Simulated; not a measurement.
Band offset of AlP/GaP (001) on Si by the potential line-up, from a (001) superlattice of 6 double layers of AlP and 6 of GaP (both in the zinc blende type), in-plane lattice that of Si strained by +3 %; the cell holds Al6P12Ga6. Offsets are the edge of GaP less that of AlP.

Methods: PBE (plane waves to 420 eV, PAW); HSE06 (plane waves to 420 eV, PAW); HSE06 with spin-orbit coupling (plane waves to 420 eV, PAW). Geometries and values that name no level are of the first. Values not marked SOC have no spin–orbit coupling; PBE gaps are too small against experiment. Its k-point mesh 6×6×1, Fermi–Dirac width 0.01 eV. HSE06 ran on meshes of its own (4×4×1, 5×5×4, 4×4×3); its edges and gaps are taken over the mesh and over extra points off it, mostly where PBE has its edges.

| quantity (eV) | AlP | GaP |
|---|---|---|
| valence edge over the bulk's mean potential (HSE06) | 2.176 | 2.860 |
| conduction edge over the same (HSE06) | 4.240 | 4.850 |

In the superlattice the mean electrostatic potential energy in GaP lies -0.170 eV against that in AlP (PBE).

Work out the offsets and the type of alignment.

Valence: 2.860 − (2.176) + (-0.170) = +0.51 eV. Conduction: 4.850 − (4.240) + (-0.170) = +0.44 eV. The junction is type II (staggered).
